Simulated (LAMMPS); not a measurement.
One boundary with several potentials: a symmetric tilt boundary about [111] in Cu (fcc), boundary plane (52-7) of one grain on (25-7) of the other, Σ13. Each row is the lowest-energy structure found from 60 starts with that potential, so the atomic structures can differ. The one found with the universal-3 set has far fewer under-coordinated atoms than the others, and its excess volume belongs to that structure. The search may have missed lower structures with the other potentials.

The levels:
- EAM-type AlCu.eam.alloy: classical force field (static), pair style eam/alloy, file AlCu.eam.alloy (LAMMPS); Cai and Ye, Phys Rev B, 54, 8398-8410 (1996)
- EAM-type CuNi.eam.alloy: classical force field (static), pair style eam/alloy, file CuNi.eam.alloy (LAMMPS); Onat and Durukanoglu, J Phys Cond Matt, 26, 035404 (2014)
- EAM-type Cu_mishin1.eam.alloy: classical force field (static), pair style eam/alloy, file Cu_mishin1.eam.alloy (LAMMPS); Mishin, Phys Rev B, 63, 224106 (2001)
- EAM-type smf7: classical force field (static), pair style eam, the elements' _smf7.eam files (smf7) (LAMMPS); Foiles, Phys Rev B 32, 7685 (1985)
- EAM-type universal-3 set of Foiles, Baskes and Daw: classical force field (static), pair style eam, the elements' _u3.eam files (universal-3 set of Foiles, Baskes and Daw) (LAMMPS); Foiles et al, Phys Rev B, 33, 7983 (1986)

```json
[
 {"potential": "EAM-type AlCu.eam.alloy", "energy": "0.856 J/m²", "excess volume": "0.28 Å", "lattice constant": "3.615 Å"},
 {"potential": "EAM-type CuNi.eam.alloy", "energy": "0.879 J/m²", "excess volume": "0.28 Å", "lattice constant": "3.615 Å"},
 {"potential": "EAM-type Cu_mishin1.eam.alloy", "energy": "0.892 J/m²", "excess volume": "0.28 Å", "lattice constant": "3.615 Å"},
 {"potential": "EAM-type smf7", "energy": "0.855 J/m²", "excess volume": "0.28 Å", "lattice constant": "3.615 Å"},
 {"potential": "EAM-type universal-3 set of Foiles, Baskes and Daw", "energy": "0.854 J/m²", "excess volume": "0.16 Å", "lattice constant": "3.615 Å"}
]
```
